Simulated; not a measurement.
A computed series for ZnGeP2: response to strain

The reference is ZnGeP₂ in the chalcopyrite structure (space group I-42d, No. 122; a = 5.4242 Å, c = 10.7096 Å). Axes: x, y, z lie along a, b, c of the conventional cell.

Strains are applied to the cell and any free atomic positions relax; under biaxial strain the out-of-plane vector relaxes too.

Calculations: PBEsol/PAW, no SOC, earlier PAW set.

Notes on the quantities. pressure: mean of the normal stresses, compression positive; energy relative to the base: free energy F.

```tsv
change	smallest direct gap	pressure	energy relative to the base
base	1.24 eV	0.00 GPa	0 meV/atom
biaxial strain −1.90 %, plane normal [001], relaxed out of plane	1.37 eV	[?]	[?]
biaxial strain −0.56 %, plane normal [001], relaxed out of plane	1.32 eV	0.51 GPa	+0.5 meV/atom
tensor shear ε_yz = +0.96 %	1.19 eV	0.01 GPa	+1.5 meV/atom
```

Problem. Some entries are withheld; estimate them.

Solution. 
- biaxial strain −1.90 %, plane normal [001], relaxed out of plane, pressure: 1.82 GPa
- biaxial strain −1.90 %, plane normal [001], relaxed out of plane, energy relative to the base: +6.2 meV/atom

Gaps are Kohn–Sham eigenvalue differences; semilocal functionals usually give less than the measured gap. Stability against distortions was not tested.
